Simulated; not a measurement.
A run: MoTe2 with a change (two layers a cell, second shifted by a/√3 one way, start P-6m2); r2SCAN+rVV10 (PAW; 500 eV plane waves; no spin-orbit coupling), earlier PAW set.

Input:

Input:
```yaml
crystal:
  lattice:
    - [3.546225528, 0, 0]
    - [-1.773112764, 3.0711213948, 0]
    - [0, 0, 14.2359613009]
  atoms:
    - { symbol: Te, position: [0.3333333333, 0.6666666667, 0.3741023508] }
    - { symbol: Mo, position: [0.6666666667, 0.3333333333, 0.5] }
    - { symbol: Te, position: [0.3333333333, 0.6666666667, 0.6258976492] }
    - { symbol: Te, position: [0.6666666667, 0.3333333333, 0.8741250789] }
    - { symbol: Mo, position: [0, 0, 0] }
    - { symbol: Te, position: [0.6666666667, 0.3333333333, 0.1258749211] }
basis: { ecutwfc: 500, ecutrho_ratio: 4, xc_grid: 4, fft_grid_basis: typed }
kpoints: { mp_grid: { grid: [11, 11, 3] } }
hamiltonian:
  xc: r2scan
  dispersion: rvv10
  pseudopotentials: { paw: { folder: ./paw }, kind: paw }
scf: { occupations: { method: fermi_dirac, width: 0.05 }, convergence: { dr2_threshold: 0.0000000006 } }
output: { forces: true, stress: true }
checkpoint: { write: state.ck, write_every: 1000 }
```

Output (explanatory and most iteration lines left out):

```
Pseudopotential: Te, paw, valence charge 16
Pseudopotential: Mo, paw, valence charge 14
Crystal: 6 atoms, lattice volume = 155.042 Å³
Basis set: ecut = 500 eV, 3939 PW (Γ), exchange–correlation on 108×108×432 points (64 copies of the dense FFT grid, shifted against one another)
Bands: 52, of which v1, the nominal top of the filled ones, is band 46 counted from 1 (45 counted from 0)
Symmetry: 12 space group operations
Space group: P-6m2 (ITA 187), of the structure as read, at distance tolerance 5.4e-5 Å
k-points: 32 of 363 (time reversal used)
Functional: x = r2scan, c = r2scan + rvv10(b = 11.95, C = 0.0093); τ floored in thin density (d = 2e-4 eV/Å³)
SCF iter   1: F=—  HF=-37906.979278 eV  |F-HF|=—  |Δ(HF+E_count)|=         —  Δρ=5.75e-2  dr2=7.83e0  dr2_τ=3.30e-1  ethr=3.10e-3  ⟨swp⟩=6.9  Hψ=6485  notcnv=0
SCF iter   2: F=—  HF=-37905.899077 eV  |F-HF|=—  |Δ(HF+E_count)|=    1.08e0  Δρ=1.99e-2  dr2=1.93e0  dr2_τ=3.73e-1  ethr=3.10e-3  ⟨swp⟩=3.0  Hψ=3109  notcnv=0  defer=13
SCF 1 converged in 12 iterations: F = -37905.746216 eV  dr2 = 1.02e-10
SCF converged after 12 iterations
Free energy (F): -37905.746216 eV
Internal energy: -37905.746212 eV  (E = F + TS)
E sigma→0 (E₀):  -37905.746214 eV
Entropy (-TS):   -0.000004 eV (-0.001 meV/atom)
Fermi energy:    12.191603 eV
--- Forces (eV/Å), atoms counted from 1 ---
  atom   1  Te     0.00000000    -0.00000000     0.00026854
  atom   2  Mo    -0.00000000     0.00000000    -0.00000000
  atom   3  Te     0.00000000    -0.00000000    -0.00026854
  atom   4  Te     0.00000000    -0.00000000     0.00032478
  atom   5  Mo    -0.00000000     0.00000000    -0.00000000
  atom   6  Te     0.00000000    -0.00000000    -0.00032478
--- Stress (GPa, compression-positive) ---
       -0.003647      -0.000000      -0.000000
       -0.000000      -0.003647       0.000000
       -0.000000       0.000000      -0.004324
  P = ⅓ Tr σ = -0.0039 GPa (-0.039 kbar)
```

With Te present, leaving out spin-orbit coupling can change the band edges. Stability against distortions was not tested. The cell was made from MoTe2 in the 2H-MoS2 type structure (space group P6_3/mmc, No. 194; layered, stacked along the Cartesian z axis) by this change: the layers are restacked (two layers a cell, second shifted by a/√3 one way, start P-6m2; a/√3 is a third of the long diagonal of a hexagonal layer's cell, and shifts in brackets are in units of the in-plane vectors) and relaxed.
